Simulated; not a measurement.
## HgSe with two functionals

Start from HgSe in the zinc blende structure (space group F-43m, No. 216; a = 6.260 Å).

(Cell as relaxed with PBE.)

Levels (PAW): PBE (420 eV, no spin-orbit coupling); r2SCAN (500 eV, spin-orbit coupling left out).

Each level relaxes its own structure.

```json
[
 {"quantity": "volume per atom", "PBE": "30.66 Å³", "r2SCAN": "(withheld)"},
 {"quantity": "lattice parameter a", "PBE": "6.260 Å", "r2SCAN": "(withheld)"},
 {"quantity": "band gap", "PBE": "zero", "r2SCAN": "(withheld)"}
]
```

### Question
Predict the r2SCAN column.

### Answer

- volume per atom, r2SCAN: 29.55 Å³
- lattice parameter a, r2SCAN: 6.183 Å
- band gap, r2SCAN: zero

PBE's volume per atom lies 1.11 Å³ above r2SCAN's (3.8 %); PBE's lattice parameter a lies 0.077 Å above r2SCAN's (1.2 %); the two agree on the band gap. Neither level is exact; r2SCAN is the comparison here, not a measurement.

Spin-orbit coupling, missing from the scalar runs, can matter with Hg. No phonon test of stability was made. All final runs are without spin polarisation. The zero or small gap of HgSe can change with the level of theory.
